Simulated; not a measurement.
zinc blende CdS, (110) cell, strained to InP (CdS held in this type, which need not be the stable form; held in plane at the lattice of InP): strain +0.59 and +0.51 % in plane, -0.48 % along the normal after relaxing.

```xyz
4
Lattice="4.2148 0.0000 0.0000 0.0000 5.9557 0.0000 0.0000 0.0000 4.1701" Properties=species:S:1:pos:R:3 pbc="T T T"
Cd     0.0000     0.0062     0.0000
S      2.1074     1.4828     0.0000
Cd     2.1074     2.9840     2.0851
S      0.0000     4.4606     2.0851
```

Levels used, each named beside its values: PBE (plane waves to 420 eV, PAW); r2SCAN (plane waves to 500 eV, PAW); PBE with spin-orbit coupling (plane waves to 420 eV, PAW); HSE06 (plane waves to 420 eV, PAW); HSE06 with spin-orbit coupling (plane waves to 420 eV, PAW). Geometries and values that name no level are of the first. Values not marked SOC have no spin–orbit coupling; PBE gaps are too small against experiment. Its k-point mesh 7×5×8, Fermi–Dirac width 0.01 eV. HSE06 ran on meshes of its own (5×4×5, 4×3×4); its edges and gaps are taken over the mesh and over extra points off it, mostly where PBE has its edges.

All levels ran on one geometry.

```tsv
level	mesh	gap (eV)	valence edge over the mean potential (eV)	conduction edge (eV)
PBE	7×5×8	1.00	0.88	1.88
r2SCAN	7×5×8	1.45	0.61	2.06
HSE06	5×4×5	…	…	…
PBE+SOC	7×5×8	1.00	0.89	1.88
HSE06+SOC	4×3×4	…	…	…
```

Task: Fill in the missing entries.

Result: 
- HSE06, gap (eV): 2.01
- HSE06, valence edge over the mean potential (eV): 0.24
- HSE06, conduction edge (eV): 2.24
- HSE06+SOC, gap (eV): 1.99
- HSE06+SOC, valence edge over the mean potential (eV): 0.25
- HSE06+SOC, conduction edge (eV): 2.25
